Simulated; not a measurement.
# CsVN2, pressure series

The parent structure is CsVN2 (space group Fd-3m, No. 227; a = 8.317 Å; a cell from a computed database, its experimental status unchecked).

Cell and atoms are relaxed at each pressure.

The values are results of r2SCAN (PAW; 500 eV plane waves; without spin-orbit coupling), not measurements.

Notes on the quantities. enthalpy: H = E + PV relative to the base's energy; electron mass: degenerate bands, along [100].

```json
[
 {"case": "base", "enthalpy": "–", "band gap": "0.77 eV", "electron mass": "0.14, 1.1 mₑ (at Γ)"},
 {"case": "pressure −2 GPa", "enthalpy": "-0.23 eV/atom", "band gap": "0.74 eV", "electron mass": "0.14, 1.2 mₑ (at Γ)"},
 {"case": "pressure −1 GPa", "enthalpy": "-0.11 eV/atom", "band gap": "0.75 eV", "electron mass": "0.14, 1.1 mₑ (at Γ)"},
 {"case": "pressure 1.8 GPa", "enthalpy": "+0.20 eV/atom", "band gap": "0.79 eV", "electron mass": "0.14, 1.1 mₑ (at Γ)"},
 {"case": "pressure 4.2 GPa", "enthalpy": "+0.46 eV/atom", "band gap": "0.83 eV", "electron mass": "0.14, 1.1 mₑ (at Γ)"},
 {"case": "pressure 9 GPa", "enthalpy": "+0.98 eV/atom", "band gap": "0.89 eV", "electron mass": "0.15, 1.1 mₑ (at Γ)"},
 {"case": "pressure 18 GPa", "enthalpy": "+1.89 eV/atom", "band gap": "0.99 eV", "electron mass": "0.15, 1.00 mₑ (at Γ)"},
 {"case": "pressure 30 GPa", "enthalpy": "+3.05 eV/atom", "band gap": "1.10 eV", "electron mass": "0.15, 0.93 mₑ (at Γ)"},
 {"case": "pressure 45 GPa", "enthalpy": "+4.41 eV/atom", "band gap": "1.22 eV", "electron mass": "0.15, 0.86 mₑ (at Γ)"},
 {"case": "pressure 60 GPa", "enthalpy": "+5.70 eV/atom", "band gap": "1.33 eV", "electron mass": "0.15, 0.79 mₑ (at Γ)"}
]
```

Load acts through the strain it causes; cell and atoms are relaxed under it. Effective masses come from finite differences of ±0.01 Å⁻¹. Stability against distortions was not tested. Competing high-pressure phases were not computed. Starting moments died away, wholly or in part, for the base; another magnetic solution may exist. The final runs are not spin-polarised.
